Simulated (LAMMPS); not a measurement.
Size series of Si (diamond structure), shape sphere, heated in steps, far faster than in a laboratory melting experiment.

Computed with classical MD, pair style tersoff, file SiC_1994.tersoff; code LAMMPS.

**Question.** Order these cases (atoms: 175; 705; 1683) by melting temperature, lowest first.

**Answer.** 175 (about 2000 K (steps of 51 K)), 705 (about 2400 K (steps of 51 K)), 1683 (about 2510 K (steps of 51 K)). These are the potential's values, not those of real silicon nanocrystals: all three lie well above the measured melting point of bulk silicon, which the Tersoff potential is known to overestimate, and fast heating can raise them further.
